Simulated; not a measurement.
## Effective masses and thermopower of ZnTe (I-4m2)

Data:

```xyz
2
Lattice="0.0000 3.0606 2.9582 3.0606 0.0000 2.9582 3.0606 3.0606 0.0000" Properties=species:S:1:pos:R:3 pbc="T T T"
Zn     3.0606     3.0606     2.9582
Te     1.5303     1.5303     1.4791
```

The numbers are results of PBEsol with spin-orbit coupling, rigid bands (plane waves, PAW), not measurements. Condition of this run: uniaxial stress zz = 1 GPa (compression positive) (the target of the relaxation). How the cell was made: cell and atoms relaxed with PBEsol, then loaded as said.

```yaml
band_gap: 0.94 eV
electron conductivity mass (300 K, dilute): 0.088 mₑ
hole conductivity mass (300 K, dilute): 0.46 (x), 0.46 (y), 0.28 (z) mₑ
effective density of states N_c (300 K): 6.1e17 cm⁻³
effective density of states N_v (300 K): 4.8e18 cm⁻³
density_of_states_mass_electrons: 0.084 mₑ
density_of_states_mass_holes: 0.33 mₑ
Seebeck coefficient, n-type 1e19 cm⁻³, 300 K: -58 μV/K
Seebeck coefficient, p-type 1e19 cm⁻³, 300 K: 216 μV/K
best p-type power factor at 300 K for τ = 10 fs (best axis; densities from 1e16 to 1e21 cm⁻³ tried, whether or not they can be reached): 5.1 μW/(cm·K²) at 1e20 cm⁻³
```

Rigid bands; masses and Seebeck coefficients take one relaxation time τ for all states and one kind of carrier; polarons and phonon drag are left out.
